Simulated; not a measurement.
The reference is HfGe2 (space group Cmcm, No. 63; a = 3.781 Å, b = 14.744 Å, c = 3.747 Å).

Method: PBEsol/PAW, without spin-orbit coupling, earlier PAW set.

Base values:

* **Pressure**: 0.0 GPa

Modification: the cell is scaled by 0.9964 in all directions, atoms relaxed at fixed cell.

**Question.** How does this affect the energy relative to the base and pressure?

**Answer.** The energy grows by 0.8 meV/atom; the pressure (mean of the normal stresses, compression positive) goes from zero to 1.4 GPa.

The cells carry an imposed strain or load. Stability against distortions was not tested. All final runs are without spin polarisation.
